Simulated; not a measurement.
The reference is TiB2 (space group P6/mmm, No. 191).

```yaml
crystal:
  lattice:
    - [3.01738, 0.00000, 0.00000]
    - [-1.50869, 2.61313, 0.00000]
    - [0.00000, 0.00000, 3.18507]
  atoms:
    - { symbol: Ti, position: [0.00000, 0.00000, 0.00000] }
    - { symbol: B, position: [0.33333, 0.66667, 0.50000] }
    - { symbol: B, position: [0.66667, 0.33333, 0.50000] }
```

Cartesian axes are those of the cell as printed.

Level of theory: PBEsol (PAW, no SOC).

One change was made to it. Results:

| quantity | base | after |
|---|---|---|
| shortest interatomic distance | 1.742 Å | 1.741 Å |
| band gap | zero | zero |

Task: What was done to the base?
(A) uniaxial stress, 1 GPa tension along z
(B) biaxial strain +2.11 %, plane normal [001]
(C) biaxial strain +2.59 %, plane normal [001]
(D) isotropic strain −4.19 %

Result: A, uniaxial stress, 1 GPa tension along z. For comparison, the shortest interatomic distance in the other runs: biaxial strain +2.59 %, plane normal [001] gives 1.787 Å; biaxial strain +2.11 %, plane normal [001] gives 1.779 Å; isotropic strain −4.19 % gives 1.669 Å.

A case with no gap was solved on a k-mesh chosen for an insulator, which is coarse for it. Stability under load was not tested beyond the relaxation. Competing phases were not computed. The final runs are not spin-polarised.
